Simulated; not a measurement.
Start of a relaxation of (Au,Pt) alloy cell AuPt3 (face-centred cubic start), prepared with a machine-learned potential:

```xyz
32
Lattice="0.0006 0.0009 8.0537 8.0562 -0.0007 0.0006 -0.0007 8.0568 0.0009" Properties=species:S:1:pos:R:3 pbc="T T T"
Au     4.0233    -0.0031    -0.0026
Pt     6.0615     2.0465     0.0245
Pt     5.9852     0.0597     2.0222
Au    -0.0142     0.0216     0.0055
Pt     1.9863     2.0641     0.0252
Pt     4.0351     4.0252     0.0256
Pt     5.9936     5.9924     0.0035
Pt     2.0645     0.0533     2.0589
Pt     4.0282     2.0392     2.0278
Pt     6.0219     3.9880     2.0020
Pt     4.0215    -0.0044     4.0130
Pt     6.0469     2.0495     4.0122
Pt     6.0192     0.0341     6.0314
Pt    -0.0206     3.9819     0.0027
Au     2.0303     6.0227     0.0014
Pt     0.0007     2.0514     2.0137
Pt     2.0368     3.9963     2.0369
Pt     4.0327     6.0198     2.0307
Au     0.0072     0.0243     4.0180
Pt     2.0143     2.0380     4.0071
Pt     4.0203     4.0240     4.0114
Au     6.0288     6.0215     4.0246
Pt     2.0330     0.0251     5.9811
Au     4.0234     2.0274     6.0414
Pt     6.0420     3.9958     6.0605
Au     0.0003     6.0233     2.0088
Pt     0.0251     3.9753     4.0257
Pt     2.0753     6.0138     4.0216
Pt     0.0031     2.0489     6.0459
Pt     2.0147     4.0058     6.0156
Pt     4.0334     6.0006     6.0214
Au     0.0001     6.0222     6.0447
```

All values below come from PBE (plane waves to 420 eV, PAW). Spin–orbit coupling is left out. Its k-point mesh 5×5×5, Fermi–Dirac width 0.05 eV.

Held fixed: nothing of the cell; free forces relaxed under 0.03 eV/Å.

What does it relax into, and how much energy is released?

The energy falls by 0.064 eV, and the end has space group P1.

```xyz
32
Lattice="-0.0022 0.0026 8.0160 8.0380 -0.0041 -0.0022 -0.0041 8.0328 0.0026" Properties=species:S:1:pos:R:3 pbc="T T T"
Au     4.0083     0.0029    -0.0046
Pt     6.0477     2.0227     0.0122
Pt     5.9814     0.0374     1.9991
Au    -0.0028     0.0085     0.0049
Pt     1.9835     2.0423     0.0166
Pt     4.0196     4.0187     0.0120
Pt     5.9806     5.9917     0.0003
Pt     2.0544     0.0375     2.0459
Pt     4.0170     2.0291     2.0145
Pt     6.0098     3.9830     1.9869
Pt     4.0191    -0.0024     3.9994
Pt     6.0320     2.0270     3.9963
Pt     6.0050     0.0207     6.0117
Pt    -0.0097     3.9885     0.0018
Au     2.0147     6.0144     0.0014
Pt    -0.0019     2.0252     2.0021
Pt     2.0229     3.9887     2.0231
Pt     4.0186     6.0150     2.0148
Au    -0.0039     0.0124     4.0000
Pt     1.9994     2.0220     3.9977
Pt     4.0131     4.0108     4.0021
Au     6.0185     6.0078     4.0058
Pt     2.0279     0.0196     5.9654
Au     4.0136     2.0219     6.0123
Pt     6.0308     3.9940     6.0290
Au    -0.0030     6.0119     2.0056
Pt     0.0104     3.9765     4.0100
Pt     2.0621     6.0067     4.0073
Pt    -0.0021     2.0214     6.0171
Pt     1.9998     3.9998     5.9959
Pt     4.0185     6.0030     5.9973
Au    -0.0045     6.0174     6.0132
```
